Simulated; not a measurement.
**A computed series for Os: response to strain**

Start from Os in the hcp (Mg type) structure (space group P6_3/mmc, No. 194; a = 2.754 Å, c = 4.348 Å; relaxed with 0.1 eV smearing). Axes: x lies along a and z along c of the hexagonal cell.

Strains are applied to the cell and any free atomic positions relax; under biaxial strain the out-of-plane vector relaxes too; under stress the whole cell relaxes.

Level of theory: Kohn–Sham DFT with the PBE functional, run with PAW and 420 eV plane waves, no spin-orbit coupling, earlier PAW set.

Notes on the quantities. pressure: mean of the normal stresses, compression positive.

```json
[
 {"variant": "base", "pressure": "0.0 GPa", "shortest interatomic distance": "2.693 Å", "space group": "P6_3/mmc (No. 194)"},
 {"variant": "biaxial strain −0.43 %, plane normal [001], relaxed out of plane", "pressure": "2.4 GPa", "shortest interatomic distance": "2.693 Å", "space group": "P6_3/mmc (No. 194)"},
 {"variant": "biaxial strain +0.43 %, plane normal [001], relaxed out of plane", "pressure": "-2.3 GPa", "shortest interatomic distance": "2.693 Å", "space group": "P6_3/mmc (No. 194)"},
 {"variant": "biaxial strain +2.97 %, plane normal [001], relaxed out of plane", "pressure": "-13.6 GPa", "shortest interatomic distance": "2.694 Å", "space group": "P6_3/mmc (No. 194)"},
 {"variant": "uniaxial strain ε_yy = −1.02 %", "pressure": "4.1 GPa", "shortest interatomic distance": "2.685 Å", "space group": "Cmcm (No. 63)"},
 {"variant": "uniaxial strain ε_yy = +0.66 %", "pressure": "-2.5 GPa", "shortest interatomic distance": "2.695 Å", "space group": "Cmcm (No. 63)"},
 {"variant": "uniaxial stress, 2 GPa compression along z", "pressure": "–", "shortest interatomic distance": "2.689 Å", "space group": "P6_3/mmc (No. 194)"},
 {"variant": "tensor shear ε_xz = −3.95 %", "pressure": "2.4 GPa", "shortest interatomic distance": "2.613 Å", "space group": "C2/c (No. 15)"},
 {"variant": "tensor shear ε_xy = −3.33 %", "pressure": "1.7 GPa", "shortest interatomic distance": "2.675 Å", "space group": "P2_1/m (No. 11)"},
 {"variant": "uniaxial stress, 1 GPa compression along x", "pressure": "–", "shortest interatomic distance": "2.693 Å", "space group": "Cmcm (No. 63)"}
]
```

Beyond what the load breaks, stability against distortions was not tested. All final runs are without spin polarisation.
